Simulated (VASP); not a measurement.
## MgO: stress against strain

MgO (rock salt, Fm-3m, 9.327 Å³/atom and stress up to 0.24 GPa in the relaxed cell, cube axes along x, y and z) under an equal strain ε along x and y, with z held. PBEsol in VASP (plane waves, PAW), 600 eV, 12×12×12 Γ-centred mesh, Gaussian smearing 0.05 eV; ions are relaxed, or left where forces stay under 0.02 eV/Å, within the symmetry of each cell. Stress is positive for a compressed cell.

Here s stands for strain and y for stress xx.

```csv
strain (%),stress xx (GPa)
-3.00,?
-1.50,6.21
-1.00,3.92
-0.50,1.77
0.00,-0.24
0.50,-2.13
1.00,-3.90
1.50,-5.55
```

Question: Fit y against s with a straight line, and predict the withheld value at s = -3.00.

Answer: Means: s 0, y 0.011. About the means, the sum of products is -27.410 and the sum of squares of s is 7.0000; the slope is their ratio. Least squares gives y = 0.011 - 3.9157·s. Residuals (row less fit): 0.325, -0.007, -0.199, -0.251, -0.183, 0.005, 0.313; standard error 0.261 (degrees of freedom: 5). The slope gives the elastic constants C11 + C12 = 392 ± 10 GPa (± standard error of the fit, which holds the terms cut off). At the withheld row, y = 0.011 - 3.9157 × (-3.0) = 11.758 GPa. The calculation gives 14.03 GPa, 2.272 GPa above the prediction (11.6 % of the range of y, the withheld value included). The row lies outside the fitted rows, so this is an extrapolation. From the scatter of the fitted rows alone, a prediction at this place has a standard error of 0.406 GPa, so the miss is 5.6 times that.

A polynomial of degree 2 through the 12 other runs of the series gives 13.86 there, so most of the miss is curvature that the fit leaves out. Rows are the converged runs of the series near zero and its far end, less any whose ions stayed unrelaxed beside relaxed ones; series whose fitted rows scatter by over a few per cent of the range, as at a crossing or softening among them, aren't shown in this form. Most that stay on the fit to the last digits aren't either.
